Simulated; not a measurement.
A structure of Cd(S,Se) alloy cell Cd8S3Se5 (wurtzite start) off equilibrium:

```yaml
crystal:
  lattice:
    - [8.64862, 0.00000, 0.00000]
    - [0.00000, 7.48998, 0.00003]
    - [0.00000, 0.00003, 7.06151]
  atoms:
    - { symbol: Cd, position: [0.00982, 0.33973, 0.99034] }
    - { symbol: Cd, position: [0.49018, 0.33973, 0.99034] }
    - { symbol: Cd, position: [0.25000, 0.83365, 0.98739] }
    - { symbol: Cd, position: [0.75000, 0.82031, 0.99058] }
    - { symbol: Cd, position: [0.25000, 0.16544, 0.51608] }
    - { symbol: Cd, position: [0.75000, 0.16670, 0.50142] }
    - { symbol: Cd, position: [0.49912, 0.66728, 0.51616] }
    - { symbol: Cd, position: [0.00088, 0.66728, 0.51616] }
    - { symbol: Se, position: [0.00245, 0.33498, 0.37165] }
    - { symbol: Se, position: [0.49755, 0.33498, 0.37165] }
    - { symbol: Se, position: [0.25000, 0.83337, 0.37010] }
    - { symbol: Se, position: [0.75000, 0.82996, 0.37170] }
    - { symbol: S, position: [0.25000, 0.16468, 0.87805] }
    - { symbol: Se, position: [0.75000, 0.16675, 0.88023] }
    - { symbol: S, position: [0.49822, 0.66758, 0.87807] }
    - { symbol: S, position: [0.00178, 0.66758, 0.87807] }
```

The numbers are results of PBE (plane waves to 420 eV, PAW), not measurements. Spin–orbit coupling is left out. Its k-point mesh 3×4×4, Fermi–Dirac width 0.01 eV.

Task: What forces act on the atoms (eV/Å, in the order given), and what is the pressure?

Result: 
```tsv
atom	Fx	Fy	Fz
Cd1	-0.084	-0.070	0.076
Cd2	0.084	-0.070	0.076
Cd3	0.000	0.030	0.108
Cd4	0.000	0.103	0.090
Cd5	0.000	0.007	-0.235
Cd6	0.000	0.005	-0.123
Cd7	0.002	-0.009	-0.242
Cd8	-0.002	-0.009	-0.242
Se9	0.025	0.012	0.124
Se10	-0.025	0.012	0.124
Se11	0.000	0.009	0.170
Se12	0.000	-0.030	0.132
S13	0.000	0.014	-0.009
Se14	0.000	-0.003	-0.050
S15	-0.072	-0.002	0.001
S16	0.072	-0.002	0.001
```

Pressure: -0.50 GPa.
